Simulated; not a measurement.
MgTe: element substitutions

Start from MgTe in the wurtzite structure (space group P6_3mc, No. 186).

```xyz
4
Lattice="4.5609 0.0000 0.0000 -2.2805 3.9499 0.0000 0.0000 0.0000 7.4130" Properties=species:S:1:pos:R:3 pbc="T T T"
Mg     2.2805     1.3166     0.0073
Mg     0.0000     2.6333     3.7138
Te     2.2805     1.3166     4.6273
Te     0.0000     2.6333     0.9208
```

Each row replaces one element on all its sites; cell and atoms are relaxed.

Calculations: unnamed code, PBEsol, PAW, cutoff 420 eV, scalar-relativistic without spin-orbit coupling.

Q: Only one of these has no band gap. Which?
A. Mg → Cd
B. Te → Se
C. Mg → Lu

A: C, Mg → Lu. Computed: Mg → Lu: zero; Mg → Cd: 0.69 eV; Te → Se: 2.52 eV

With Te present, leaving out spin-orbit coupling can change the band edges. No phonon test of stability was made. As relaxed here, LuTe is a hypothetical phase, not in the database extracts checked. For CdTe and MgSe in this form, whether it has been made was not checked. All final runs are without spin polarisation. LuTe changed shape or symmetry markedly on relaxing and may have left the parent's structure type. This is not the structure that CdTe has at room temperature and ambient pressure. This is not the structure that MgSe has at room temperature and ambient pressure.
